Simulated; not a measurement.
This concerns the formation energy of KVMo(CN)6 (F-43m) from the elements. Reaction: Mo (bcc) + K (bcc) + V (bcc) + 6 C (graphite) + 3 N2 (gas) → KVMo(CN)6 (F-43m). Negative: the products are lower in energy. The value is per atom of the solid.

KVMo(CN)6 (F-43m), 15 atoms in the cell; this is a structure built by hand that this text hasn't matched to a measured one; spin state with PBE: moments up on 1 and down on 1 atoms, net moment 0.0 μB a cell, k-point mesh 6×6×6 on the run's own vectors.
```
KMoVC6N6
1.0
    0.00000     5.34270     5.34270
    5.34270     0.00000     5.34270
    5.34270     5.34270     0.00000
C K Mo N V
6 1 1 6 1
Direct
  0.20100   0.20100   0.79900
  0.79900   0.79900   0.20100
  0.20100   0.79900   0.79900
  0.79900   0.20100   0.20100
  0.79900   0.20100   0.79900
  0.20100   0.79900   0.20100
  0.25000   0.25000   0.25000
  0.00000   0.00000   0.00000
  0.31143   0.31143   0.68857
  0.68857   0.68857   0.31143
  0.31143   0.68857   0.68857
  0.68857   0.31143   0.31143
  0.68857   0.31143   0.68857
  0.31143   0.68857   0.31143
  0.50000   0.50000   0.50000
```
Directions of the spins with PBE, in the order of the atoms (0 for none): 0 0 0 0 0 0 0 - 0 0 0 0 0 0 +.

Mo (bcc, Im-3m), 1 atom in the cell; spin state with PBE: run without spin, k-point mesh 26×26×26 on the run's own vectors. Conventional cell: a = b = c = 3.131 Å, α = β = γ = 90.00°.

K (bcc, Im-3m), 1 atom in the cell, k-point mesh 16×16×16 on the run's own vectors. Conventional cell: a = b = c = 5.1737 Å, α = β = γ = 90.00°.

V (bcc, Im-3m), 1 atom in the cell; spin state with PBE: no moments, k-point mesh 28×28×28 on the run's own vectors. Conventional cell: a = 2.9523 Å, b = 2.9523 Å, c = 2.9523 Å, α = 90.00°, β = 90.00°, γ = 90.00°.

C (graphite, P6₃/mmc), 4 atoms in the cell, k-point mesh 18×18×6 on the run's own vectors. Conventional cell: a = b = 2.465 Å, c = 6.742 Å, α = β = 90.00°, γ = 120.00°.

An isolated N2 molecule (singlet) in a box of 11 × 11 × 13 Å.

Computed with an electronic-structure code (plane waves, PAW), the program's default PAW set, cutoff 420 eV, 500 eV for r2SCAN. The structures are at rest with PBE+D3(BJ); other levels are single points on them. Neutral cells; Fermi-Dirac smearing of at most 0.10 eV in the solids, energies taken to zero width. The lattices are those relaxed with PBE+D3(BJ), so at other levels the solids can be strained, which adds to the spread. A dispersion term (D3(BJ), or D4 for r2SCAN) was computed beside these levels and is taken off wherever the name lacks it. Nuclei at rest; no vibrational terms. The structures are the rest points that the relaxations reached, not proven lowest. The d electrons get no Hubbard U. Spin states are those reached from the starting moments, not proven ground states.

What value does r2SCAN+D4 give?

-0.09 eV/atom, for Mo (bcc) + K (bcc) + V (bcc) + 6 C (graphite) + 3 N2 (gas) → KVMo(CN)6 (F-43m).

List the value at the remaining levels and say how far they part.


```json
[
 {"Functional": "PBE", "value (eV/atom)": "-0.01", "less r2SCAN+D4": "0.08"}
]
```

The levels shown span 0.08 eV/atom, from r2SCAN+D4 (-0.09) to PBE (-0.01).

The program is a code for electronic structure.
